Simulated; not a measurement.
Adsorption energy and surface dipole of Br on the 1x1 (100) surface of rock-salt TiC (cut with top plane C + Ti), one in a 1x1 cell, started at the site 'top Ti', worked from the runs' numbers; total energies count from the potentials' own zero.

Host crystal: rock-salt TiC, a metal or without a clear band gap (PBE).

These are PBE (plane waves to 420 eV, PAW) values and carry that method's errors.

Slab: 9 atoms, 6.6 Å thick at the start under the adsorbate (thin: gaps and levels are the slab's own); k 10x10x1, smearing 0.1 eV, dipole-corrected; 4 atoms held, the rest relaxed; start symmetry kept, larger cells not searched; no spin, no spin-orbit, no U, no dispersion correction. At the end it is bonded to Ti. In PBE it is, or lies within 0.03 eV of, the lowest of the starts that converged.

```tsv
quantity	value
slab with the adsorbate	-13790.470 eV
clean slab, same cell and mesh	-11007.149 eV
reference, ½ Br2(g)	-2783.051 eV
area of the cell	9.39 Å²
change of the step from the bottom to the top vacuum level	1.336 eV
```

Task: What is the adsorption energy against this reference?

Result: E(slab + adsorbate) − E(slab) − E(reference) = -0.27 eV, so in this state the adsorbate is more stable than in the reference, at a coverage of 10.65 a nm².

Task: What dipole does adsorption add to the slab along the outward normal (Helmholtz relation, ε₀ = 0.005526 e/(V·Å))?

Result: p = −ε₀·A·ΔV = -0.069 e·Å = -0.33 D; its negative end points to the vacuum, which raises the vacuum level.
